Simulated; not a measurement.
Seebeck coefficient (μV/K, mean over directions) of p-type ZrSe2 (P-3m1) against carrier density, r2SCAN+D4 with spin-orbit coupling, rigid bands. Computed gap 0.56 eV; densities at which minority carriers matter at this gap, or further valleys turn the trend, are left out. Conductivity mass 0.46 mₑ (harmonic mean over directions), N_v = 1.7e19 cm⁻³ at 300 K.

| hole density | 300 K | 500 K |
|---|---|---|
| 3e18 cm⁻³ | 393 | 473 |
| 1e19 cm⁻³ | 294 | 371 |
| 3e19 cm⁻³ | 209 | (withheld) |
| 1e20 cm⁻³ | (withheld) | 190 |
| 3e20 cm⁻³ | 78 | 119 |
| 1e21 cm⁻³ | (withheld) | 57 |

Problem. Some entries are withheld; supply them.

Solution. 
- 3e19 cm⁻³, 500 K: 281
- 1e20 cm⁻³, 300 K: 132
- 1e21 cm⁻³, 300 K: 34

Rigid bands with a gap fixed in temperature, one relaxation time for all states, no polarons or phonon drag, and whether or not such doping can be reached. Geometry: cell and atoms relaxed with r2SCAN+D4.

Formula and space group known from diffraction (Crystallography Open Database), not checked to be the room-temperature form: ZrSe2 (P-3m1).
